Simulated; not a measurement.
A self-consistent single point of CaP₂Ru₂ (P1, 5 atoms in the cell) with the unnamed code.

Method of the run: PBEsol with spin-orbit coupling, PAW files made with PBE (plane waves; the unnamed code).

```yaml
crystal:
  lattice:
    - [-2.02330, 2.02330, 4.96367]
    - [2.02330, -2.02330, 4.96367]
    - [2.02330, 2.02330, -4.96367]
  atoms:
    - { symbol: Ca, position: [0.01094, 0.99471, 0.02146] }
    - { symbol: P, position: [0.61905, 0.62529, 0.97681] }
    - { symbol: P, position: [0.39535, 0.37590, 0.03278] }
    - { symbol: Ru, position: [0.72125, 0.25654, 0.47564] }
    - { symbol: Ru, position: [0.25341, 0.74756, 0.49331] }
```

Reference input (self-consistent single point, DFT, PBEsol, plane waves, PAW files made with PBE): kpoints.mp_grid.grid = 4 4 6; hamiltonian.xc = pbesol; hamiltonian.pseudopotentials = {kind: paw} (an earlier, softer set of the program's PAW files); scf.occupations.method = fermi_dirac; scf.occupations.width = 0.1 eV. This run's input differs from it in these lines:

Unnamed-code input:
```diff
@@ -18,3 +18,6 @@
     paw: { folder: ./paw }
-    kind: paw
+    kind: paw_fr
+magnetization:
+  noncollinear: true
+  spin_orbit: true
 scf:
```

The program printed (abridged):

```
SCF iter   1: F=—  HF=-14920.431537 eV  |F-HF|=—  |Δ(HF+E_count)|=         —  Δρ=1.62e-1  dr2=4.28e1  dr2_m=0.00e0 (ungated)  ethr=3.10e-3  |M|=0.00e0 ∫|m|=0.00e0 μB  |m|>n=0.0e0 m-floor=0.0e0 τ_xc=0.0e0  β_m=0.30  ⟨swp⟩=10.8  Hψ=18836  notcnv=0
all-band conjugate gradients solve this SCF's bands
preconditioner: auto → Kerker (q_TF=auto, 2.533 Å⁻¹)
spin=Noncollinear: Kerker preconditioning applied to the charge; magnetization (m_x, m_y, m_z) channels mix plain (no charge-response kernel on spin).
   [... lines left out ...]
SCF iter  10: F=—  HF=-14914.538644 eV  |F-HF|=—  |Δ(HF+E_count)|=   2.57e-6  Δρ=1.86e-5  dr2=7.68e-7  dr2_m=0.00e0 (ungated)  ethr=1.92e-8  |M|=0.00e0 ∫|m|=0.00e0 μB  |m|>n=0.0e0 m-floor=0.0e0 τ_xc=0.0e0  β_m=0.98  ⟨swp⟩=2.0  Hψ=5071  notcnv=0  defer=42
SCF iter  11: F=-14914.538644 eV  HF=-14914.538644 eV  |F-HF|=1.30e-8  |Δ(HF+E_count)|=   2.08e-7  Δρ=3.82e-6  dr2=1.74e-8  dr2_m=0.00e0 (ungated)  ethr=1.92e-10  |M|=0.00e0 ∫|m|=0.00e0 μB  |m|>n=0.0e0 m-floor=0.0e0 τ_xc=0.0e0  ⟨swp⟩=11.3  Hψ=17001  notcnv=0
SCF 1 converged in 11 iterations: F = -14914.538644 eV  dr2 = 1.74e-8
Magnetization: |M| = 0.0000 μB,  M = (+0.0000, +0.0000, +0.0000) μB
Absolute magnetization: 0.0000 μB (∫|m|)
  site 0: m = (+0.0000, +0.0000, +0.0000) μB, |m| = 0.0000 μB  (R = 1.26 Å)
  site 1: m = (+0.0000, +0.0000, +0.0000) μB, |m| = 0.0000 μB  (R = 0.94 Å)
  site 2: m = (+0.0000, +0.0000, +0.0000) μB, |m| = 0.0000 μB  (R = 0.89 Å)
  site 3: m = (+0.0000, +0.0000, +0.0000) μB, |m| = 0.0000 μB  (R = 0.89 Å)
  site 4: m = (+0.0000, +0.0000, +0.0000) μB, |m| = 0.0000 μB  (R = 0.94 Å)
Free energy (F): -14914.538644 eV
Internal energy: -14914.486398 eV  (E = F + TS)
E sigma→0 (E₀):  -14914.512521 eV
Entropy (-TS):   -0.052246 eV (-10.449 meV/atom)
Fermi energy:    14.417401 eV
--- Forces (eV/Å), atoms counted from 1 ---
   [... lines left out ...]
  atom   5  Ru     0.80550092    -1.18599665    -0.30273261
--- Stress (GPa, compression-positive) ---
       -2.294192      -0.534405      -1.956312
       -0.534405       0.436271      -5.529842
       -1.956311      -5.529841      -2.746302
  P = ⅓ Tr σ = -1.5347 GPa (-15.347 kbar)
  The stress holds the Pulay correction. Without it, at fixed plane waves, as pw.x and ABINIT print it: P = -1.6458 GPa
```

The run converged in 11 iterations. Against the reference run the pressure hardly changes (-1.55 to -1.53 GPa) and the largest force stays at 3.263 eV/Å.

The starting cell comes from a database of computed structures (which also holds hypothetical and non-ambient phases and stackings), without a prior relaxation at this level. Its atoms were displaced at random from the sites of space group no. 139. Forces in this geometry exceed 1 eV/Å. The unnamed code's pressure includes its estimate of the finite-basis (Pulay) stress.

Cost on one core of a shared machine: roughly 2 min.
